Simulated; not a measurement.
Data:

A slab with vacuum along the third vector:

```
CELL_PARAMETERS angstrom
      3.24894     0.00000     0.00000
     -1.62447     2.81366     0.00000
      0.00000     0.00000    27.00000
ATOMIC_POSITIONS crystal
  N  0.66667 0.33333 0.31464
  Zr 0.33333 0.66667 0.34321
  N  0.00000 0.00000 0.40520
  Zr 0.66667 0.33333 0.44997
  N  0.33333 0.66667 0.50000
  Zr 0.00000 0.00000 0.55003
  N  0.66667 0.33333 0.59480
  Zr 0.33333 0.66667 0.65679
  N  0.00000 0.00000 0.68536
```

Set-up: 9 atoms, N5Zr4, 10.6 Å thick before relaxation (the positions above are the relaxed ones); mesh 13x13x1; 0.1 eV smearing; dipole correction on; all atoms relaxed; held to the start's symmetry, so lower structures may exist; no spin, no spin-orbit, no U.

Problem. Estimate the work function of the top face that PBE run with an electronic-structure code returns for this relaxed slab.

Solution. 6.12 eV
